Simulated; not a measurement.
Starting structure for a constructed model of the (111) surface of fcc Al, a pseudomorphic layer of Ru in the host's stacking (bottom of the slab: a bare face, its two planes held).

```xyz
7
Lattice="2.8581 0.0000 0.0000 -1.4290 2.4752 0.0000 0.0000 0.0000 30.0000" Properties=species:S:1:pos:R:3 pbc="T T T"
Al     0.0000     1.6501     8.0411
Al     1.4290     0.8251    10.3747
Al     0.0000     0.0000    12.7083
Al     0.0000     1.6501    15.0420
Al     1.4290     0.8251    17.3756
Al     0.0000     0.0000    19.7092
Ru     0.0000     1.6501    21.9589
```

These are PBE (plane waves to 420 eV, PAW) values and carry that method's errors.

Slab: 7 atoms, 13.9 Å thick at the start with caps and adatoms (thin: gaps and levels are the slab's own); k 15x15x1, smearing 0.1 eV, dipole-corrected; 2 atoms held, the rest relaxed; symmetry of the start imposed; no spin, no spin-orbit, no U. Held atoms (counted from 1): 1, 2.

Q: Which atoms move most when this structure relaxes, how far, and what energy is gained?

A: the energy falls by 0.41 eV. In PBE it is, or lies within 0.01 eV a 1x1 cell of, the lowest of the 2 structures of its composition computed so far; subsurface sites and larger cells were not tried. Moves over a fifth of the largest (Å, atoms counted from 1):

```json
[
 {"atom": "Ru7", "Δx": "0.00", "Δy": "0.00", "Δz": "-0.33"}
]
```

Path of the relaxation:

```json
[
 {"step": "1", "E − E_final (eV)": "0.412", "largest force component (eV/Å)": "1.732"},
 {"step": "2", "E − E_final (eV)": "0.022", "largest force component (eV/Å)": "0.459"},
 {"step": "3", "E − E_final (eV)": "0.011", "largest force component (eV/Å)": "0.252"},
 {"step": "4", "E − E_final (eV)": "0.002", "largest force component (eV/Å)": "0.145"},
 {"step": "5", "E − E_final (eV)": "0.000", "largest force component (eV/Å)": "0.009"},
 {"step": "6", "E − E_final (eV)": "0.000", "largest force component (eV/Å)": "0.008"}
]
```
